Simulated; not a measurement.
Cells marked so need not be the phases stable at ambient conditions, and some may be hypothetical.

 Where the default PAW files enter, the runs use the earlier of the program's two default sets.

By PBEsol, each system below comes out a metal.

Ballistic conductance counts the channels of both spins, as a mean over 0.1 eV about the Fermi level; spin-orbit coupling is left out.

A. Cu (P6_3/mmc, hcp (Mg type), not sure to be the ambient phase, 2 atoms a cell, 11.4 Å³ an atom, -2 GPa at this level), current normal to (110)
B. Ta$_{2}$N (P-3m1, anti-CdI2 type, not sure to be the ambient phase, 3 atoms a cell, 13.6 Å³ an atom, -9 GPa at this level), current normal to (001)
C. Co (P-3m1, not sure to be the ambient phase, 2 atoms a cell, 10.9 Å³ an atom, -10 GPa at this level), current normal to (100), imposed ferromagnetic order
D. Nb$_{3}$Si$_{2}$ (P4/mbm, not sure to be the ambient phase, 10 atoms a cell, 16.0 Å³ an atom, -5 GPa at this level), current normal to (100)
E. Zr3Si2 (P4/mbm, not sure to be the ambient phase, 10 atoms a cell, 18.7 Å³ an atom, -4 GPa at this level), current normal to (100)

Question: Put the candidates in order of ballistic conductance per area, lowest first, for PBEsol run with an electronic-structure code.

Answer: E (0.54 × 10¹⁵ S/m²), D (0.67 × 10¹⁵ S/m²), B (0.85 × 10¹⁵ S/m²), C (1.0 × 10¹⁵ S/m²), A (1.2 × 10¹⁵ S/m²)
